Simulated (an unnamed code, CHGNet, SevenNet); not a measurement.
Lattice constant a of SrO2 (I4/mmm, No. 139; structure not from a measured cell) at several levels of theory

No measured value is used here.

```
level (code)           value (Å)
---------------------  ---------
CHGNet 0.3.0               3.576
CHGNet-r²SCAN              3.557
SevenNet-l3i5              3.579
LDA (unnamed code)                   ?
PBE-D3(BJ) (unnamed code)            ?
r²SCAN+rVV10 (unnamed code)      3.524
```

Task: What belongs in the gaps?

Result: 
- LDA (unnamed code), value (Å): 3.475
- PBE-D3(BJ) (unnamed code), value (Å): 3.540

CHGNet 0.3.0, CHGNet-r²SCAN, SevenNet-l3i5, PBE-D3(BJ): the relaxation could not lower the start's symmetry, so the cell can be a saddle point above a distorted one. Cutoffs differ between the levels. The unnamed code's density-functional and Hartree–Fock values are scalar-relativistic unless marked +SOC, with PAW data made under PBE.

Machine-learned potentials (CHGNet 0.3.0, CHGNet-r²SCAN, SevenNet-l3i5) are trained on DFT data: a solid inside that data is no test of them.
